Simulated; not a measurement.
Cell and atoms of molten C12Sb12Te36: The frame is taken from the liquid, at a set temperature of 1300 K (mean kinetic temperature of the stretch 1309 K), run with the CHGNet potential and a short-range wall. The volume is set by the preparation, not predicted. It is a model cell: composition and starting density were chosen by hand, and all elements were melted together. Levels lie close to the Fermi energy in this frame, and no moments were tried. The stretch lasted under a few ps.

```
CSbTe3
1.0
   12.01403     0.00000     0.00000
    0.00000    12.01403     0.00000
    0.00000     0.00000    12.01403
C Sb Te
12 12 36
Cartesian
  4.32733   2.54324   1.49835
  4.50763  10.53208   1.11905
  0.25467  11.21857   5.90037
  5.68715   7.49020   5.48576
  2.92931   1.88412   3.71390
  3.69884   2.50966   2.80114
  5.05572   8.43413   4.92942
  2.83519   3.98611   9.29497
  1.07851  11.75191   6.75543
  0.47904   3.26128   5.42265
 10.60210   2.66961  11.59846
  3.34870   5.92740   4.47876
  5.01438   8.85534   0.08498
  0.66281   2.20378  11.72840
  5.17246  11.75718   2.61764
  2.16154   6.08176   9.34826
  9.17962   8.73994   1.73548
 10.53066   1.75726   1.82532
 11.45974   7.78346   0.31844
  1.06239   0.78341   3.38629
 10.68451   4.63266  10.90129
 11.54153   4.85025   6.06474
 11.87328   1.67003   6.46440
  9.80970   6.90449   6.96786
  9.65403   6.76538   3.85093
  7.22764   2.71723   4.87032
  8.27402   9.74904   8.08899
  1.80641  10.75500   8.49274
  6.50195   6.64936   7.07071
  7.39416   0.99680   0.88097
  4.63391   2.93666   9.54302
  3.49569   1.51759   5.74721
  7.59354   9.69137  11.08648
  2.74662   4.30822   6.18833
  7.53323   9.52157   4.08120
  0.09608   3.71989   2.84865
 10.66530   8.09856   9.51048
  1.67850   5.83001   0.06073
  3.30313   8.19289   3.91026
  4.72281   4.01567   0.15704
  2.90168   0.40419   0.69278
  9.62214   4.16515   8.13332
  4.37836   9.65553   8.97536
  0.49382   9.73594   2.06927
 11.61113   9.19787   5.61821
  9.69887   0.35327   8.55740
  5.32309   4.82864   4.77859
  5.09534   7.18870   9.82559
  3.19630   4.66152   2.70847
  6.70169   6.17020   2.01492
 10.01188   0.63213   4.81962
  1.82905   7.28622   6.75181
  7.55359   6.29052  11.54283
  5.97278   0.21942  10.64232
  7.45133  11.99909   6.95192
  1.06644   3.01823   8.95108
  4.75511  10.81389   5.26677
  8.12746   3.96822   2.71272
 10.90802  10.47982  11.78877
  8.64141   2.34041  10.64800
```

Calculation: PBE-D3(BJ), scalar-relativistic without spin-orbit coupling, PAW (unnamed code default set, large-core Te) (plane waves to 420 eV). Sampling: one k-point at (1/4, 1/4, 1/4); Fermi-Dirac width 0.1 eV; no spin polarisation. One k-point is coarse where levels lie close to the Fermi energy, as here: forces can move by some tenths of an eV/Å on a denser mesh.

Q: What static pressure (without the ions' kinetic part) does the frame have on this sampling and cutoff?

A: 2.96 GPa

Q: What forces act on the atoms?

A: 
```
atom     Fx     Fy     Fz
----  -----  -----  -----
C1    -2.18  -2.16   3.21
C2    -1.20   0.72   0.11
C3    -0.28  -1.57  -0.56
C4     0.83  -0.52   0.91
C5     0.55  -1.24   0.86
C6     1.47   0.63  -3.22
C7    -0.64   0.87  -0.66
C8     0.41   0.47  -0.42
C9    -0.08   0.28   0.21
C10    2.24   0.34  -2.29
C11   -1.35  -0.59   0.66
C12   -0.42  -0.14  -0.55
Sb13  -0.08   0.12   1.58
Sb14   0.74  -0.32  -0.05
Sb15   0.84   0.18  -0.03
Sb16   0.80  -0.23  -0.01
Sb17  -1.00   0.50   0.74
Sb18  -1.03  -0.73  -0.51
Sb19   0.29  -1.57  -0.36
Sb20   0.65  -0.08  -0.80
Sb21   0.16   1.60  -0.17
Sb22  -1.04   2.30   0.43
Sb23  -0.20  -1.62   2.15
Sb24  -0.87   1.04   0.57
Te25   0.30  -0.18   0.27
Te26   0.33  -1.57   0.89
Te27   0.43  -1.72   0.04
Te28  -0.22   0.43   0.37
Te29   0.82  -0.31   0.79
Te30   0.32   0.20   0.53
Te31   0.07   0.05  -0.47
Te32   0.68  -0.29  -0.19
Te33  -0.04   0.18   0.17
Te34  -0.22   0.65  -0.04
Te35   0.62   0.62  -0.78
Te36   0.53   0.54   0.26
Te37   0.21  -0.29  -0.51
Te38  -0.02  -0.03   0.69
Te39  -0.81  -0.88  -0.55
Te40   0.63   0.58  -0.17
Te41   0.40  -1.10  -0.30
Te42  -0.66  -0.12  -0.34
Te43  -0.24   1.31  -0.54
Te44   0.43   0.50   0.84
Te45  -0.05   0.26  -0.49
Te46   0.53  -0.03   0.60
Te47  -0.23   0.96   0.40
Te48  -0.35  -2.22  -0.85
Te49  -0.77   1.82  -0.06
Te50  -1.34   1.38   0.92
Te51  -0.84  -0.52  -1.20
Te52  -0.21   0.38  -0.40
Te53   1.22  -0.20  -1.34
Te54  -0.05  -0.18  -0.35
Te55  -1.31   1.33  -0.76
Te56  -0.34  -0.09   0.41
Te57  -0.11  -0.11   1.30
Te58   1.52  -0.59  -0.92
Te59   0.03   1.43  -0.25
Te60   0.14  -0.50   0.21
```
(forces in eV/Å)
